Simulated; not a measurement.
The parent structure is Cu in the fcc (Cu type) structure (space group Fm-3m, No. 225; relaxed with 0.1 eV smearing).

```yaml
crystal:
  lattice:
    - [0.00000, 1.78189, 1.78189]
    - [1.78189, 0.00000, 1.78189]
    - [1.78189, 1.78189, 0.00000]
  atoms:
    - { symbol: Cu, position: [0.00000, 0.00000, 0.00000] }
```

Cartesian axes are those of the cell as printed.

Level of theory: Kohn–Sham DFT with the PBEsol functional, run with PAW and 420 eV plane waves, spin-orbit coupling left out.

Strains are applied to the cell and any free atomic positions relax.

One change was made to it. Results:

```csv
quantity,base,after
energy relative to the base (free energy F),0 meV/atom,+2.7 meV/atom
shortest interatomic distance,2.520 Å,2.484 Å
"pressure (mean of the normal stresses, compression positive)",0.0 GPa,0.1 GPa
```

Question: What was done to the base?
A. tensor shear ε_xy = +0.29 %
B. tensor shear ε_xy = +0.57 %
C. tensor shear ε_xy = +0.86 %
D. tensor shear ε_xy = +2.00 %
E. tensor shear ε_xy = +1.43 %

Answer: E, tensor shear ε_xy = +1.43 %. For comparison, the energy relative to the base in the other runs: tensor shear ε_xy = +0.29 % gives +0.1 meV/atom; tensor shear ε_xy = +0.86 % gives +1.0 meV/atom; tensor shear ε_xy = +2.00 % gives +5.4 meV/atom; tensor shear ε_xy = +0.57 % gives +0.4 meV/atom.

Whether these cells are dynamically stable was not tested. All final runs are without spin polarisation.
